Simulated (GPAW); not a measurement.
Worked example: self-consistent single point of FeO (Fm-3m, 4 atoms in the cell) in GPAW

Level of theory: PBE, GPAW PAW datasets PBE (gpaw-data 1.0.1) (plane waves; GPAW).

This input was run:

```python
from ase import Atoms
from ase.units import GPa
from gpaw import GPAW

atoms = Atoms(['Fe', 'Fe', 'O', 'O'],
              cell=[[4.436951, 2.218476, 2.218476],
                    [2.218476, 4.436951, 2.218476],
                    [2.218476, 2.218476, 4.436951]],
              scaled_positions=[[0.000000, 0.000000, 0.000000],
                                [0.500000, 0.500000, 0.500000],
                                [0.250000, 0.250000, 0.250000],
                                [0.750000, 0.750000, 0.750000]],
              pbc=True)

atoms.set_initial_magnetic_moments([4.0, -4.0, 0.0, 0.0])

calc = GPAW(spinpol=True,
            mode={'name': 'pw', 'ecut': 900},
            xc='PBE',
            kpts=(7, 7, 7),
            occupations={'name': 'fermi-dirac', 'width': 0.01},
            nbands=-4,
            convergence={'forces': 0.001, 'bands': -2},
            symmetry={'symmorphic': False, 'tolerance': 0.0005},
            maxiter=100)

atoms.calc = calc

energy = atoms.get_potential_energy()
print('Energy (eV):', round(energy, 6))
forces = atoms.get_forces()
print('Forces (eV/Ang):')
print(forces.round(5))
stress = atoms.get_stress()
print('Stress (GPa, Voigt):', (stress / GPa).round(4))
```

The program printed (abridged):

```
Input parameters:
  convergence: {bands: -2,
                forces: 0.001}
  kpts: [7 7 7]
  maxiter: 100
  mode: {ecut: 900,
         name: pw}
  nbands: -4
  occupations: {name: fermi-dirac,
                width: 0.01}
  spinpol: True
  symmetry: {symmorphic: False,
             tolerance: 0.0005}
  xc: PBE

species:
  Fe:
    name: Iron
    Z: 26.0
    valence: 8
    core: 18
    charge: 0.0
    file: Fe.PBE.gz

    # Using partial waves for Fe as LCAO basis

  O:
    name: Oxygen
    Z: 8.0
    valence: 6
    core: 2
    charge: 0.0
    file: O.PBE.gz

    # Using partial waves for O as LCAO basis

Reference energy: -73320.613802  # eV

Spin-polarized calculation.
Initial magnetic moment: 0.000000

Convergence criteria:
 Maximum [total energy] change in last 3 cyles: 0.0005 eV / valence electron
 Maximum integral of absolute [dens]ity change: 0.0001 electrons / valence electron
 Maximum integral of absolute [eigenst]ate change: 4e-08 eV^2 / valence electron
 Maximum change in the atomic [forces] across last 2 cycles: 0.001 eV/Ang OR
Maximum error relative to the maximum force is below inf
 Maximum number of scf [iter]ations: 100

Symmetries present (total): 12
Symmetries with fractional translations: 0
343 k-points: 7 x 7 x 7 Monkhorst-Pack grid
44 k-points in the irreducible part of the Brillouin zone
       k-points in crystal coordinates                weights
   0:     0.00000000    0.00000000    0.00000000          1/343
   1:     0.14285714    0.00000000   -0.14285714          6/343
   2:     0.14285714    0.00000000    0.00000000          6/343
   [... 7 lines left out ...]
          ...
  43:     0.42857143    0.42857143    0.42857143          2/343

Wave functions: Plane wave expansion
  Cutoff energy: 900.000 eV
  Number of coefficients (min, max): 2661, 2713
  Pulay-stress correction: 0.000000 eV/Ang^3 (de/decut=0.000000)

Occupation numbers: Fermi-Dirac:
  width: 0.0100  # eV

Eigensolver

Densities:
  Coarse grid: 40*40*40 grid
  Fine grid: 80*80*80 grid
  Total Charge: 0.000000

Density mixing:
  Method: difference
  Backend: pulay
  Linear mixing parameter: 0.05
  old densities: 5
  Damping of long wavelength oscillations: 50

Hamiltonian:
  XC and Coulomb potentials evaluated on a 80*80*80 grid
  External potential:
    NoExternalPotential

XC parameters: PBE with 2 nearest neighbor stencil

Number of atoms: 4
Number of atomic orbitals: 26
Number of bands in calculation: 18
Number of valence electrons: 28
Bands to converge: 16

Density initialized from atomic densities
  18 bands from LCAO basis set

Atomic positions and initial magnetic moments

Positions:
   0 Fe     0.000000    0.000000    0.000000    ( 0.0000,  0.0000,  4.0000)
   1 Fe     4.436951    4.436951    4.436951    ( 0.0000,  0.0000, -4.0000)
   2 O      2.218476    2.218476    2.218476    ( 0.0000,  0.0000,  0.0000)
   3 O      6.655427    6.655427    6.655427    ( 0.0000,  0.0000,  0.0000)

Unit cell:
           periodic     x           y           z      points  spacing
  1. axis:    yes    4.436951    2.218476    2.218476    40     0.0669
  2. axis:    yes    2.218476    4.436951    2.218476    40     0.0669
  3. axis:    yes    2.218476    2.218476    4.436951    40     0.0669

  Lengths:   5.434133   5.434133   5.434133
  Angles:   33.557299  33.557299  33.557299

Effective grid spacing dv^(1/3) = 0.0880

     iter     time        total  log10-change:         magmom
                         energy   eigst   dens  force
iter:   1 --:--:--   -33.051757   +0.20                  -0.0000
iter:   2 --:--:--   -32.652681   -1.04  -0.99           +0.0000
iter:   3 --:--:--   -31.645000   -0.27  -1.04           +0.0000
iter:   4 --:--:--   -31.614246   -1.65  -1.35           +0.0000
iter:   5 --:--:--   -31.770653   -1.02  -1.48           -0.0000
iter:   6 --:--:--   -31.756853   -0.85  -1.89           -0.0000
iter:   7 --:--:--   -31.630546   -1.63  -1.66           -0.0000
iter:   8 --:--:--   -31.646644   -2.57  -2.24           +0.0000
iter:   9 --:--:--   -31.637284   -2.08  -2.14           +0.0000
iter:  10 --:--:--   -31.659637   -1.97  -2.23           +0.0000
iter:  11 --:--:--   -31.629881   -2.14  -2.13           -0.0000
iter:  12 --:--:--   -31.631167   -3.13  -2.88           -0.0000
iter:  13 --:--:--   -31.634097c  -3.00  -2.82           -0.0000
iter:  14 --:--:--   -31.634319c  -3.46  -2.70           -0.0000
iter:  15 --:--:--   -31.635308c  -3.72  -2.70           -0.0000
iter:  16 --:--:--   -31.633790c  -3.69  -2.51           -0.0000
iter:  17 --:--:--   -31.633404c  -3.64  -2.76           -0.0000
iter:  18 --:--:--   -31.633633c  -3.68  -2.82           -0.0000
   [... 14 lines left out ...]
iter:  33 --:--:--   -31.633756c  -5.52  -3.58           -0.0019
iter:  34 --:--:--   -31.633754c  -6.23  -3.66           -0.0014
iter:  35 --:--:--   -31.633740c  -5.55  -3.70           -0.0011
iter:  36 --:--:--   -31.633731c  -5.40  -3.86           -0.0018
iter:  37 --:--:--   -31.633733c  -5.97  -3.97           -0.0026
iter:  38 --:--:--   -31.633739c  -5.58  -4.05c          -0.0028
iter:  39 --:--:--   -31.633731c  -6.19  -3.90           -0.0021
iter:  40 --:--:--   -31.633733c  -6.52  -4.29c          -0.0018
iter:  41 --:--:--   -31.633731c  -6.91  -4.07c          -0.0020
iter:  42 --:--:--   -31.633734c  -6.57  -4.34c          -0.0019
iter:  43 --:--:--   -31.633731c  -6.83  -4.01c          -0.0020
iter:  44 --:--:--   -31.633731c  -7.49c -4.46c          -0.0020
iter:  45 --:--:--   -31.633731c  -7.63c -4.56c -6.31c   -0.0019

Converged after 45 iterations.

Dipole moment: (-0.000000, -0.000000, -0.000000) |e|*Ang

Total magnetic moment: (0.000000, 0.000000, -0.001931)
Local magnetic moments:
   0 Fe ( 0.000000,  0.000000,  3.412703)
   1 Fe ( 0.000000,  0.000000, -3.414404)
   2 O  ( 0.000000,  0.000000, -0.000029)
   3 O  ( 0.000000,  0.000000, -0.000029)

Energy contributions relative to reference atoms: (reference = -73320.613802)

Kinetic:        +44.077801
Potential:      -40.450844
External:        +0.000000
XC:             -35.741352
Entropy (-ST):   -0.002235
Local:           +0.481781
SIC:             +0.000000
--------------------------
Free energy:    -31.634849
Extrapolated:   -31.633731

Spin contamination: 3.627895 electrons
Showing only first 2 kpts
                      Up                     Down
 Kpt  Band  Eigenvalues  Occupancy  Eigenvalues  Occupancy
  0    12      5.97435    1.00000      5.97338    1.00000
  0    13      8.00940    1.00000      8.00912    1.00000
  0    14      8.01682    1.00000      8.01662    1.00000
  0    15      8.01682    1.00000      8.01662    1.00000

  1    12      6.53394    1.00000      6.53271    1.00000
  1    13      8.02039    1.00000      8.02024    1.00000
  1    14      8.14697    0.53902      8.14707    0.53651
  1    15      8.60553    0.00000      8.60601    0.00000

Fermi level: 8.14853

No gap
No difference between direct/indirect transitions
Energy (eV): -31.633731

Forces in eV/Ang:
  0 Fe    0.00000    0.00000    0.00000
  1 Fe    0.00000   -0.00000    0.00000
  2 O    -0.00025   -0.00025   -0.00025
  3 O     0.00025    0.00025    0.00025

Stress tensor:
     0.081274    -0.015539    -0.015539
    -0.015539     0.081274    -0.015539
    -0.015539    -0.015539     0.081274
Stress (GPa, Voigt): [13.0216 13.0216 13.0216 -2.4896 -2.4896 -2.4896]
```

The run converged in 45 iterations. GPAW prints stress with tension positive.

At such cutoffs GPAW's stress carries a finite-basis (Pulay) error, which enters relaxed cells too; its log prints stress with tension positive.

The starting cell has typed, rounded lattice constants, without a prior relaxation at this level. Its lattice was rescaled by a random factor within 2.5 % of one. The magnetic order is the one reached from the typed start; others were not searched systematically.

Cost on one core of a shared machine: roughly 5 min.
